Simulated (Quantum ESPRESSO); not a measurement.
Output of a Quantum ESPRESSO run (abridged):

```
     G-vector sticks info
     --------------------
     sticks:   dense  smooth     PW     G-vecs:    dense   smooth      PW
     Sum         749     593    177                26881    19207    3179

     bravais-lattice index     =            6
     lattice parameter (alat)  =       6.8711  a.u.
     unit-cell volume          =     562.5700 (a.u.)^3
     number of atoms/cell      =            6
     number of atomic types    =            3
     number of electrons       =        44.00
     number of Kohn-Sham states=           26
     kinetic-energy cutoff     =      40.0000  Ry
     charge density cutoff     =     200.0000  Ry
     scf convergence threshold =      1.0E-10
     mixing beta               =       0.3000
     number of iterations used =            8  plain     mixing
     Exchange-correlation=  SLA  PZ   NOGX NOGC
                           (   1   1   0   0   0   0   0)

     crystal axes: (cart. coord. in units of alat)
               a(1) = (   1.000000   0.000000   0.000000 )
               a(2) = (   0.000000   1.000000   0.000000 )
               a(3) = (   0.000000   0.000000   1.734222 )

     reciprocal axes: (cart. coord. in units 2 pi/alat)
               b(1) = (  1.000000  0.000000  0.000000 )
               b(2) = (  0.000000  1.000000  0.000000 )
               b(3) = (  0.000000  0.000000  0.576627 )

     ./al_lda_v1.uspp.F.UPF
     Pseudo is Ultrasoft + core correction, Zval =  3.0
     Using radial grid of  893 points,  3 beta functions with:
     Q(r) pseudized with  8 coefficients,  rinner =    0.900   0.900   0.900
                                                       0.900   0.900

     ./tl_lda_v1.2.uspp.F.UPF
     Pseudo is Ultrasoft + core correction, Zval = 13.0
     Using radial grid of  899 points,  6 beta functions with:
     Q(r) pseudized with  6 coefficients,  rinner =    1.100   1.100   1.100
                                                       1.100   1.100

     ./f_lda_v1.4.uspp.F.UPF
     Pseudo is Ultrasoft, Zval =  7.0
     Using radial grid of  799 points,  4 beta functions with:
     Q(r) pseudized with  8 coefficients,  rinner =    0.950   0.950   0.950

     atomic species   valence    mass     pseudopotential
     Al                3.00    26.98150     Al( 1.00)
     Tl               13.00   204.38000     Tl( 1.00)
     F                 7.00    18.99840     F ( 1.00)

     16 Sym. Ops., with inversion, found

   Cartesian axes

     site n.     atom                  positions (alat units)
         1        Al     tau(   1) = (   0.0000000   0.0000000   0.0000000  )
         2        Tl     tau(   2) = (   0.5000000   0.5000000   0.8671112  )
         3        F      tau(   3) = (   0.0000000   0.0000000   1.2461949  )
         4        F      tau(   4) = (   0.0000000   0.0000000   0.4880275  )
         5        F      tau(   5) = (   0.5000000   0.0000000   0.0000000  )
         6        F      tau(   6) = (   0.0000000   0.5000000   0.0000000  )

     number of k points=    45
                       cart. coord. in units 2pi/alat
        k(    1) = (   0.0000000   0.0000000   0.0000000), wk =   0.0049383
        k(    2) = (   0.0000000   0.0000000   0.1153255), wk =   0.0098765
        k(    3) = (   0.0000000   0.0000000   0.2306509), wk =   0.0098765
   [... 42 lines left out ...]

     Dense  grid:    26881 G-vectors     FFT dimensions: (  32,  32,  54)

     Smooth grid:    19207 G-vectors     FFT dimensions: (  27,  27,  48)

     Initial potential from superposition of free atoms

     starting charge      43.9944, renormalised to      44.0000

     negative rho (up, down):  5.039E-02 0.000E+00

     Self-consistent Calculation

     iteration #  1     ecut=    40.00 Ry     beta= 0.30
     Davidson diagonalization with overlap
     ethr =  1.00E-02,  avg # of iterations =  2.0

     negative rho (up, down):  5.030E-02 0.000E+00

     total energy              =    -346.31651784 Ry
     estimated scf accuracy    <       0.69600418 Ry

     iteration #  2     ecut=    40.00 Ry     beta= 0.30
     Davidson diagonalization with overlap
     ethr =  1.58E-03,  avg # of iterations =  2.0

     negative rho (up, down):  5.019E-02 0.000E+00

     total energy              =    -346.40898355 Ry
     estimated scf accuracy    <       0.05367895 Ry

     iteration #  3     ecut=    40.00 Ry     beta= 0.30
     Davidson diagonalization with overlap
     ethr =  1.22E-04,  avg # of iterations =  3.9

     negative rho (up, down):  5.004E-02 0.000E+00

     total energy              =    -346.41336527 Ry
     estimated scf accuracy    <       0.01236795 Ry

   [... 9 blocks of this kind left out ...]

     iteration # 13     ecut=    40.00 Ry     beta= 0.30
     Davidson diagonalization with overlap
     ethr =  6.65E-12,  avg # of iterations =  4.0

     negative rho (up, down):  4.976E-02 0.000E+00

     total energy              =    -346.41423849 Ry
     estimated scf accuracy    <          2.7E-10 Ry

     iteration # 14     ecut=    40.00 Ry     beta= 0.30
     Davidson diagonalization with overlap
     ethr =  6.17E-13,  avg # of iterations =  3.0

     negative rho (up, down):  4.976E-02 0.000E+00

     End of self-consistent calculation

          k = 0.0000 0.0000 0.0000 (  2375 PWs)   bands (ev):

   -18.9316 -17.6343 -16.9689 -16.8870  -4.9215  -4.8011  -4.6248  -4.6248
    -4.5333  -2.3054  -2.3054  -1.2454  -0.7097   1.1151   1.2914   1.2914
     1.4410   1.6219   1.6401   1.6401   1.7024   1.7024   8.8577  11.5837
    13.4823  13.4823

          k = 0.0000 0.0000 0.1153 (  2396 PWs)   bands (ev):

   -18.9284 -17.6343 -17.0318 -16.8271  -4.9221  -4.8052  -4.6264  -4.6264
    -4.5336  -2.2982  -2.2982  -1.2478  -0.6281   0.9587   1.1161   1.2917
     1.2917   1.4762   1.4762   1.8634   1.8634   2.1011   8.4268  12.0966
    13.4755  13.4755

   [... 43 blocks of this kind left out ...]

     highest occupied, lowest unoccupied level (ev):     3.5818    7.8724

!    total energy              =    -346.41423849 Ry
     estimated scf accuracy    <          1.1E-11 Ry

     The total energy is the sum of the following terms:
     one-electron contribution =    -115.42745256 Ry
     hartree contribution      =      87.54119767 Ry
     xc contribution           =    -102.99184328 Ry
     ewald contribution        =    -215.53614031 Ry

     convergence has been achieved in  14 iterations

     negative rho (up, down):  4.976E-02 0.000E+00

     Forces acting on atoms (cartesian axes, Ry/au):

     atom    1 type  1   force =     0.00000000    0.00000000    0.00000000
     atom    2 type  2   force =     0.00000000    0.00000000    0.00000000
     atom    3 type  3   force =     0.00000000    0.00000000   -0.00166504
     atom    4 type  3   force =     0.00000000    0.00000000    0.00166504
     atom    5 type  3   force =     0.00000000    0.00000000    0.00000000
     atom    6 type  3   force =     0.00000000    0.00000000    0.00000000

     Total force =     0.002355     Total SCF correction =     0.000003

     negative rho (up, down):  4.976E-02 0.000E+00
          total   stress  (Ry/bohr**3)                   (kbar)     P=      -37.04
  -0.00026756   0.00000000   0.00000000          -39.36        0.00        0.00
   0.00000000  -0.00026756   0.00000000            0.00      -39.36        0.00
   0.00000000   0.00000000  -0.00022027            0.00        0.00      -32.40

   JOB DONE.
```

Problem. Reconstruct the input of this run.

Solution. Other spellings and defaults could give the same log, and not every line can be read from it. The input that was run (DFT, LDA (PZ), plane waves, GBRV 1.5 ultrasoft (LDA) pseudopotentials):

```fortran
&CONTROL
   calculation = 'scf'
   prefix = 'scf'
   outdir = './work'
   pseudo_dir = './'
   tprnfor = .true.
   tstress = .true.
/
&SYSTEM
   ibrav = 6
   A = 3.6360100000
   C = 6.3056500000
   nat = 6
   ntyp = 3
   ecutwfc = 40
   ecutrho = 200
   occupations = 'fixed'
   nbnd = 26
/
&ELECTRONS
   conv_thr = 1.0d-10
   mixing_beta = 0.3
/
ATOMIC_SPECIES
Al    26.9815  al_lda_v1.uspp.F.UPF
Tl   204.3800  tl_lda_v1.2.uspp.F.UPF
F     18.9984  f_lda_v1.4.uspp.F.UPF
ATOMIC_POSITIONS {angstrom}
Al    0.0000000000    0.0000000000    0.0000000000
Tl    1.8180050000    1.8180050000    3.1528250000
F     0.0000000000    0.0000000000    4.5311770335
F     0.0000000000    0.0000000000    1.7744729665
F     1.8180050000    0.0000000000    0.0000000000
F     0.0000000000    1.8180050000    0.0000000000
K_POINTS {automatic}
9 9 5  0 0 0
```

The starting cell comes from a database of computed structures (which also holds hypothetical and non-ambient phases and stackings), without a prior relaxation at this level. Spin-orbit coupling is off. With a pressure of about -4 GPa the cell is away from its equilibrium volume at this level. Another mesh or the band path of this cell gives a smaller gap, so this value is not converged in the mesh.
